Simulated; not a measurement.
silicon (1 1 1) on zinc-blende CuCl (1 1 1) (film strained to the substrate, faces as cut)

A periodic stack without vacuum, silicon (1 1 1) on zinc-blende CuCl (1 1 1) (film strained to the substrate, faces as cut): substrate slab Cl5Cu5, film Si8, surface cells [[0, -1], [1, -1]] and [[0, -1], [1, -1]], film strained by -0.8 and -0.8 %, faces Cu/Cl and Si/Si as cut (like faces can put a slab off its formula).

The start was prepared with a machine-learned potential, and the result is one local minimum, with the in-plane cell held and forces under 0.04 eV/Å; the film can end far from its bulk form.

Computed with PBE (plane waves to 420 eV, PAW). No spin–orbit coupling; the runs are not spin-polarised; PBE gaps are too small against experiment. Its k-point mesh 7×7×1, Fermi–Dirac width 0.05 eV.

- interface area = 12.7 Å²
- period = 28.72 Å
- gaps between the outermost planes at the two interfaces = 2.16 and 1.36 Å
- Cu–Si contacts across the interfaces within 1.22 times the sum of covalent radii = 3, mean 2.39 Å
- Cl–Si contacts across the interfaces within 1.22 times the sum of covalent radii = 1, mean 2.16 Å
- two interfaces = unlike, so that offsets are their mean

```
CELL_PARAMETERS angstrom
      3.83528    -0.00002    -0.11173
      1.91614     3.32130    -0.09728
     -2.78025    -1.46280    28.82956
ATOMIC_POSITIONS crystal
  Cl 0.62805 0.10209 0.10908
  Cl 0.02891 0.50257 0.21733
  Cl 0.43570 0.89354 0.32609
  Cl 0.84322 0.28062 0.43502
  Cl 0.35069 0.62959 0.54160
  Cu 0.55117 0.10086 0.02555
  Cu 0.97842 0.44734 0.13342
  Cu 0.37840 0.84986 0.24194
  Cu 0.78537 0.24077 0.35065
  Cu 0.18686 0.62708 0.45642
  Si 0.72447 0.02783 0.64323
  Si 0.37335 0.68015 0.61670
  Si 0.13742 0.41918 0.75367
  Si 0.78555 0.07069 0.72596
  Si 0.54073 0.81839 0.86383
  Si 0.18907 0.46964 0.83620
  Si 0.95750 0.19884 0.97802
  Si 0.61090 0.83177 0.94601
```
